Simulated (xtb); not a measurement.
xtb 6.7.1, GFN2-xTB: Cd(NMe2)(nacnac) (CC1=CC(C)=[N](C)->[Cd]([N](C)C)[N]1C), 32 atoms. The geometry is a generated start, not checked to be a minimum at this level.

- method: GFN2-xTB
- --acc: 1 (default)
- --etemp (K): 300 (default)
- detailed input (--input): none: ANC optimiser, Lindh (1995) Hessian, microcycle=20, maxdispl=1.0, hlow=0.01 (default)
- basis functions: 71
- valence electrons: 72

Charge 0 and multiplicity 1 are set for this test and not shown to be the ground state.

The structure is relaxed from this start with --opt LEVEL for the levels crude, sloppy, loose, lax, normal, tight, vtight, extreme, once each. Up to the end of the extreme run atoms move by at most 2.9 Å along an axis.

**Question.** Which level is enough to come within 20 meV of the tightest end point?

**Answer.** tight: 141 cycles against 147, ending 0.023 meV above.

```csv
level,cycles,energy above the extreme run (meV),gradient norm (eV/Å)
crude,1,79,0.11
sloppy,1,79,0.11
loose,1,79,0.11
lax,1,79,0.11
normal,9,76,0.024
tight,141,0.023,0.016
vtight,144,under 0.01,0.0037
extreme,147,—,0.0020
```
